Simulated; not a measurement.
# Pulling apart bcc W on a (210) plane

A periodic column of 17 atoms of bcc W on a (210) plane, 12.1 Å high with a cross-section of 22.67 Å², is opened rigidly by δ between two planes (W and W) that lie 0.71 Å apart in the crystal; no atom relaxes. E is the energy per area over the closed crystal. It reaches 7.73 J/m² at δ = 3.5 Å and 7.915 J/m² at 7 Å, which is taken as W, the work of separation into unrelaxed faces. Rose's binding relation, made for metals, has E = W·[1 - (1 + t)·exp(-t)] with t = δ/λ, so each row gives a t, and t should be a line through zero in δ. At large t a small error in W moves t much: 1 % in W is about 0.05 at t = 3. These are PBE (plane waves to 420 eV, PAW) values and carry that method's errors. All rows share a 13×6×4 k mesh and Fermi-Dirac smearing of 0.1 eV (energies taken to zero smearing), without spin polarisation or spin-orbit coupling.

| δ (Å) | t | E (J/m²) |
|---|---|---|
| 0.30 | 0.48 | 0.669 |
| 0.45 | 0.72 | 1.298 |
| 0.60 | 0.97 | 1.990 |
| 0.80 | 1.28 | 2.909 |
| 1.00 | 1.60 | 3.757 |
| 1.70 | ? | ? |

The 5 complete rows are fitted with a straight line, t against δ. With u = δ - 0.63, the rows have u = -0.33000, -0.18000, -0.03000, 0.17000, 0.37000. Means: u 0, t 1.010. About the means, the sum of products is 0.49250 and the sum of squares of u is 0.30800; the slope is their ratio. Least squares gives t = 1.010 + 1.599·u. Residuals (row less fit): -0.002, -0.002, 0.008, -0.002, -0.002; standard error 0.005 (degrees of freedom: 3). The slope gives λ = 0.63 Å, and the line's value at δ = 0 is 0.00, where the relation has zero. The relation's largest opening stress is W/(e·λ) = 7.915/(2.718 × 0.63) × 10 = 46 GPa; the steepest step between computed openings has 46 GPa.

Q: Estimate the missing t (δ = 1.70); what did the run itself give?

A: u = 1.07000, so t = 1.010 + 1.599 × 1.07000 = 2.721. The calculation gives 2.66, 0.061 below the prediction (2.8 % of the range of t in the table). The row lies outside the fitted rows, so this is an extrapolation.

 Openings of 0.15, 1.3, 2.2 and 2.8 Å were run too and aren't shown. Only series are tabulated where E rises all the way to W of 0.6 J/m² or more and the shown t lie near a line through zero, so the table doesn't show how often the relation holds.

In energy, the predicted t means E = 7.915 × [1 - (1 + 2.72)·exp(-2.72)] = 5.98 J/m², against 5.88 J/m² from the run.

Each row is one calculation, so residuals can be the form's limits or numerical noise.
